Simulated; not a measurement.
Phonon-limited transport in metals: Os (P6_3/mmc) under several functionals (unnamed code without spin-orbit coupling). The PBE cell:

```xyz
2
Lattice="2.7553 0.0000 0.0000 -1.3776 2.3861 0.0000 0.0000 0.0000 4.3436" Properties=species:S:1:pos:R:3 pbc="T T T"
Os     0.0000     1.5907     1.0859
Os     1.3776     0.7954     3.2577
```

| Functional | cell relaxed with | volume (Å³/atom) | resistivity at 300 K | mean free path at 300 K | electron-phonon coupling λ | logarithmic mean phonon energy |
|---|---|---|---|---|---|---|
| LDA | LDA | 13.70 | 6.8 μΩ·cm | 9.0 nm | 0.41 | 20 meV |
| PBE | PBE | 14.28 | 7.9 μΩ·cm | 8.0 nm | 0.43 | 19.2 meV |

Metals; harmonic phonons alone scatter; means over directions. The mean free path is weighted by the current that each state carries. Halving the electron mesh moves these values by up to 1 %; q meshes are mostly untested. Spin-orbit coupling is left out.
